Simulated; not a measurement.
For Hf2B2Ge (model structure, started from the Ti2InB2 type, P-6m2, No. 187, 5 atoms in the cell), PBEsol (PAW) gives:

```
Item                                   Value
------------------------------  ------------
equilibrium lattice constant a       3.148 Å
lattice parameter c                  7.702 Å
bulk modulus B0                      183 GPa
cohesive energy                 7.22 eV/atom
```

Question: What does r²SCAN (PAW) give for the same quantities?

Answer: 
- lattice constant a: 3.167 Å (rises by 0.6 %)
- lattice parameter c: 7.738 Å (rises by 0.5 %)
- bulk modulus: 182 GPa (is nearly the same)
- cohesive energy: 6.65 eV/atom (drops by 0.57 eV/atom)

Changes are worked out from the printed values.

Unless a cell is named, each level is at its own relaxed cell (PBEsol 13.22, r²SCAN 13.44 Å³/atom).

Levels without +SOC leave out spin–orbit coupling, which shifts energies and cells of such heavy elements.

Caveats: the bulk modulus is −V dP/dV from two relaxed cells at ±2 % in volume (PBEsol, r²SCAN). The program's density-functional and Hartree–Fock values are scalar-relativistic unless marked +SOC, with PAW data made under PBE.

A model structure was made by putting elements into a prototype or built by hand; it is no filed structure, need not be a known phase, and can be a saddle point held by its symmetry.
